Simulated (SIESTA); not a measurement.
# A short convergence ladder for PbTiO3 (Pm-3m, 5 atoms in the cell)

```yaml
crystal:
  lattice:
    - [3.98985, 0.00000, 0.00000]
    - [0.00000, 3.98985, 0.00000]
    - [0.00000, 0.00000, 3.98985]
  atoms:
    - { symbol: Ti, position: [0.50000, 0.50000, 0.50000] }
    - { symbol: Pb, position: [0.00000, 0.00000, 0.00000] }
    - { symbol: O, position: [0.50000, 0.00000, 0.50000] }
    - { symbol: O, position: [0.00000, 0.50000, 0.50000] }
    - { symbol: O, position: [0.50000, 0.50000, 0.00000] }
```

Base method: GGA PBE, numerical atomic orbitals DZP, PseudoDojo PBE standard norm-conserving potentials (rewritten from UPF to PSML) in SIESTA.

Base settings: XC.functional = GGA; XC.authors = PBE; potentials = PseudoDojo PBE standard; PAO.BasisSize = DZP; PAO.EnergyShift = 0.005 Ry; MeshCutoff = 350 Ry; kgrid.MonkhorstPack = 3 3 3; OccupationFunction = FD; ElectronicTemperature = 0.02 eV; MaxSCFIterations = 150.

Core times come from one kind of shared machine, to one figure; runs under 30 s give none.

**The force threshold of a relaxation**

On the cubic cell above, with the Ti atom moved by 0.15 angstrom along z, which lowers the symmetry to P4mm. Only the atoms relax; the cell stays cubic, so this is not the relaxed tetragonal phase.

In this ladder: MD.TypeOfRun = CG; MD.Steps = 40.

The mesh stays at the base's, so the ladder's end is converged at best in this setting alone.

Only quantities that move along the ladder and can be compared are tabulated; the gap is left out on so coarse a mesh.

```tsv
MD.MaxForceTol	free energy less the last step's (meV/atom)	largest force left (eV/Å)	relaxation steps	core time / last (rough)
0.2 eV/Ang	0.46	0.1691	11	0.4
0.05 eV/Ang	0.11	0.0497	14	0.5
0.02 eV/Ang	0.03	0.0177	15	0.6
0.005 eV/Ang	0.03	0.0037	19	0.6
0.001 eV/Ang	0.00	0.0009	39	1
```

Coarsest MD.MaxForceTol that holds the largest force left within 0.02 eV/Å of the last step, with all finer ones: 0.02 eV/Ang; the step before is off by 0.049 eV/Å.

Coarsest MD.MaxForceTol that holds the free energy within 0.1 meV/atom of the last step, with all finer ones: 0.02 eV/Ang; the step before is off by 0.11 meV/atom.

On the base run: the starting cell has typed, rounded lattice constants, without a prior relaxation at this level. Its lattice was rescaled by up to half a per cent. Spin polarisation is off, so a magnetic state, if there is one, cannot be reached. Values carry the incompleteness of an atom-centred basis.
